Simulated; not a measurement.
TeO2 (P2₁2₁2₁, No. 19) was calculated with PBE0 (PAW).

Settings: plane-wave cutoff 460 eV, 6×6×4 k mesh (along the axes of the cell as run), Fermi–Dirac smearing 0.01 eV, scalar-relativistic PAW data made under PBE.

Computed at the level's own relaxed cell.

Predict the band gap, smallest direct gap on the k points sampled and Γ–Γ gap.


* **band gap**: 4.98 eV
* **smallest direct gap on the k points sampled**: 5.34 eV
* **Γ–Γ gap**: 5.76 eV

Note: the volume lies 8 % above that of the published cell.

Spin–orbit coupling is not included.

The program is a code for electronic structure.
